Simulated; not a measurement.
**KNbO3 (space group P4mm, No. 99)**

```
KNbO3
1.0
    3.99203     0.00000     0.00000
    0.00000     3.99203     0.00000
    0.00000     0.00000     4.22854
Nb K O
1 1 3
Direct
  0.50000   0.50000   0.45902
  0.00000   0.00000   0.94140
  0.50000   0.50000   0.89232
  0.50000   0.00000   0.40663
  0.00000   0.50000   0.40663
```

All numbers come from Kohn–Sham DFT with the PBE functional, run with PAW and 420 eV plane waves, spin-orbit coupling left out, earlier PAW set. Settings: 8×8×8 k-points, 0.05 eV Fermi–Dirac smearing.

| Item | Value |
|---|---|
| Volume per atom | 13.48 Å³ |
| Density | 4.44 g/cm³ |
| Band gap | 1.60 eV, indirect, A → Γ |
| Total energy | -1559.526 eV/atom (σ→0; compares only within this code and set-up) |

Whether these cells are dynamically stable was not tested. This is not the structure that KNbO3 has at room temperature and ambient pressure.
